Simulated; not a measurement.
Defect migration in RbAlF4 (P4/mbm): F vacancy, charge state +1. Computed with PBE, PAW (plane waves to 420 eV).

96-site cell at the relaxed PBE lattice, the Γ point alone, smearing 0.01 eV, spin-restricted, no finite-size correction. Energies are static. The charge state is imposed; whether it is stable for some Fermi level was not computed. Forms of the defect that were not tried may lie lower. The start lies 0.081 eV above the lowest site run (PBE).

One image of a converged migration path:

```
CELL_PARAMETERS angstrom
     10.44616     0.00000     0.00000
      0.00000    10.44616     0.00000
      0.00000     0.00000    12.83339
ATOMIC_POSITIONS crystal
  Rb 0.24875 0.99976 0.25018
  Rb 0.24881 0.99950 0.74312
  Rb 0.25037 0.50244 0.25462
  Rb 0.25032 0.50245 0.74421
  Rb 0.75167 0.99638 0.25565
  Rb 0.75138 0.99648 0.74392
  Rb 0.74973 0.50554 0.25422
  Rb 0.75008 0.50523 0.73997
  Rb 0.00077 0.25242 0.25171
  Rb 0.00093 0.25231 0.74319
  Rb 0.00102 0.75174 0.25534
  Rb 0.00112 0.75207 0.74226
  Rb 0.49846 0.25180 0.25970
  Rb 0.49873 0.25206 0.73858
  Rb 0.49919 0.74967 0.24916
  Rb 0.49912 0.74952 0.74632
  Al 0.24486 0.24454 0.99860
  Al 0.25062 0.25117 0.49847
  Al 0.25554 0.74931 0.99881
  Al 0.25046 0.75175 0.49857
  Al 0.74211 0.23432 0.99772
  Al 0.75031 0.25096 0.49802
  Al 0.74396 0.74560 0.99789
  Al 0.75039 0.75172 0.49806
  Al 0.99902 0.99093 0.99822
  Al 0.00057 0.00192 0.49822
  Al 0.01269 0.51447 0.99815
  Al 0.00053 0.50111 0.49819
  Al 0.49483 0.99597 0.99827
  Al 0.50036 0.00076 0.49840
  Al 0.49733 0.49422 0.99832
  Al 0.50038 0.50203 0.49831
  F  0.23314 0.25955 0.13418
  F  0.25206 0.25229 0.63768
  F  0.25277 0.74726 0.13746
  F  0.24955 0.75042 0.63745
  F  0.77372 0.27594 0.12528
  F  0.74880 0.24938 0.63779
  F  0.74616 0.74828 0.13624
  F  0.75150 0.75328 0.63692
  F  0.25064 0.24983 0.35936
  F  0.23213 0.25553 0.86287
  F  0.25116 0.75301 0.35977
  F  0.25415 0.74915 0.86039
  F  0.74992 0.25156 0.35820
  F  0.77507 0.27797 0.87077
  F  0.74962 0.75097 0.35918
  F  0.74438 0.74458 0.85936
  F  0.00202 0.00284 0.35940
  F  0.00152 0.99469 0.85990
  F  0.99975 0.50021 0.35931
  F  0.99706 0.50967 0.86132
  F  0.49896 0.00032 0.35941
  F  0.49564 0.00089 0.86008
  F  0.50120 0.50256 0.35948
  F  0.49885 0.49211 0.86013
  F  0.99724 0.99286 0.13656
  F  0.99836 0.00158 0.63708
  F  0.99684 0.51000 0.13506
  F  0.00097 0.50172 0.63707
  F  0.50171 0.00183 0.13638
  F  0.50243 0.00184 0.63737
  F  0.49685 0.48943 0.13643
  F  0.49982 0.50076 0.63714
  F  0.10851 0.35890 0.49841
  F  0.10663 0.84823 0.99891
  F  0.10784 0.85936 0.49886
  F  0.60694 0.34835 0.99787
  F  0.60804 0.35884 0.49803
  F  0.60264 0.85419 0.99711
  F  0.60809 0.85885 0.49795
  F  0.38821 0.14206 0.00000
  F  0.39345 0.14402 0.49879
  F  0.39759 0.64206 0.99880
  F  0.39273 0.64392 0.49867
  F  0.88343 0.13002 0.99758
  F  0.89259 0.14422 0.49773
  F  0.88404 0.63037 0.99798
  F  0.89261 0.64357 0.49788
  F  0.14003 0.10224 0.00056
  F  0.14308 0.10927 0.50010
  F  0.15672 0.60055 0.99835
  F  0.14260 0.60917 0.49717
  F  0.64006 0.10177 0.99514
  F  0.64288 0.10881 0.49658
  F  0.64121 0.59980 0.00000
  F  0.64319 0.60896 0.49947
  F  0.34894 0.39001 0.99658
  F  0.35837 0.39367 0.49712
  F  0.35416 0.89382 0.00066
  F  0.35782 0.89409 0.50034
  F  0.05805 0.35050 0.99834
  F  0.85775 0.39320 0.49921
  F  0.85756 0.88235 0.99577
  F  0.85809 0.89410 0.49638
```
Cell charge +1.

**Question.** Which atoms (counted from 1) feel the largest forces?

**Answer.** 
| atom | element | Fx | Fy | Fz (eV/Å) |
|---|---|---|---|---|
| 92 | F | 0.46 | -0.04 | 0.00 |
| 59 | F | -0.06 | -0.08 | -0.01 |
| 17 | Al | -0.09 | 0.04 | 0.00 |
